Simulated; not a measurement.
Calculation: PBE (plane waves to 420 eV, PAW).

Host crystal: alpha cristobalite, with a band gap (PBE, scalar-relativistic without spin-orbit coupling).

Electrostatic potential energy of an electron, averaged over planes parallel to the surface, in eV from the highest filled level, for SiCl2 on the (101) surface of alpha cristobalite (a metastable polymorph) (every outer O closed by H; a constructed slab, bottom: O), one in a cell of 44 Å², started at the site 'top O':

| z (Å) | V (eV) |
|---|---|
| 5.51 | 5.16 |
| 5.80 | 5.16 |
| 6.09 | 5.16 |
| 6.38 | 5.16 |
| 6.67 | 5.16 |
| 6.96 | 5.16 |
| 7.25 | 5.16 |
| 7.54 | 5.16 |
| 7.83 | 5.16 |
| 8.12 | 5.16 |
| 8.41 | 5.15 |
| 8.70 | 5.14 |
| 8.99 | 5.11 |
| 9.28 | 5.00 |
| 9.57 | 4.63 |
| 9.86 | 3.66 |
| 10.15 | 2.20 |
| 10.44 | 1.21 |
| 10.73 | 1.64 |
| 11.02 | 1.95 |
| 11.31 | -0.75 |
| 11.60 | -4.48 |
| 11.89 | -7.04 |
| 12.18 | -7.68 |
| 12.47 | -6.80 |
| 12.76 | -5.82 |
| 13.05 | -3.86 |
| 13.34 | -1.59 |
| 13.63 | 0.33 |
| 13.92 | 1.63 |
| 14.21 | 2.75 |
| 14.50 | 3.02 |
| 14.79 | 2.59 |
| 15.08 | 1.49 |
| 15.37 | 0.36 |
| 15.66 | -1.68 |
| 15.95 | -4.52 |
| 16.24 | -6.44 |
| 16.53 | -7.14 |
| 16.82 | -7.54 |
| 17.11 | -6.65 |
| 17.40 | -3.91 |
| 17.69 | -0.10 |
| 17.98 | 1.94 |
| 18.27 | 1.43 |
| 18.56 | 1.26 |
| 18.85 | 2.32 |
| 19.14 | 3.74 |
| 19.43 | 3.96 |
| 19.72 | 3.00 |
| 20.01 | 1.74 |
| 20.30 | 0.93 |
| 20.59 | 1.12 |
| 20.88 | 1.64 |
| 21.17 | 2.21 |
| 21.46 | 3.10 |
| 21.75 | 4.01 |
| 22.04 | 5.16 |
| 22.33 | 6.15 |
| 22.62 | 6.53 |
| 22.91 | 6.67 |
| 23.20 | 6.72 |
| 23.49 | 6.74 |
| 23.78 | 6.75 |
| 24.07 | 6.75 |
| 24.36 | 6.75 |
| 24.65 | 6.75 |
| 24.94 | 6.75 |
| 25.23 | 6.75 |
| 25.52 | 6.75 |
| 25.81 | 6.75 |

Set-up: 33 atoms, 9.2 Å thick at the start with caps and adatoms under the adsorbate (thin: gaps and levels are the slab's own); mesh 4x3x1; 0.01 eV smearing; dipole correction on; 15 atoms held, the rest relaxed; no symmetry held; no spin, no spin-orbit, no U, no dispersion correction. At the end it is bonded to O. In PBE it is, or lies within 0.03 eV of, the lowest of the starts that converged.

The surface cell has an area of 44.38 Å². What dipole along the normal does the step between the two vacuum levels imply?

the top vacuum level lies 1.59 eV above the bottom one; p = −ε₀ A ΔV (ε₀ = 0.005526 e/(V·Å)) gives -0.39 e·Å a cell.
